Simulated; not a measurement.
Structures of equal composition on the (110) surface of bcc Nb: a layer of Cr in place of the second plane; a layer of Cr in place of the third plane. The slabs share one bottom face, and each structure is named by its start. These are constructed structures in small cells; real faces may alloy, dewet or reconstruct in larger ones, and not all known structures of the face are among them. Slabs of about 11 Å with all that they carry, Fermi-Dirac smearing of 0.1 eV. Bottom of the slabs: a bare face, its two planes held. Relaxed from the named starts with such symmetry as they have, on meshes of like density; energies extrapolated to zero smearing; no spin-orbit coupling, no U. Both runs were spin-polarised and started with a moment on Cr, which vanished: no site keeps a moment.

The numbers are results of PBE (plane waves to 420 eV, PAW), not measurements.

Order them by energy per 1x1 cell (lowest first) at the level PBE.

a layer of Cr in place of the third plane (0.000 eV [spin start, no net moment]), a layer of Cr in place of the second plane (0.040 eV [spin start, no net moment])
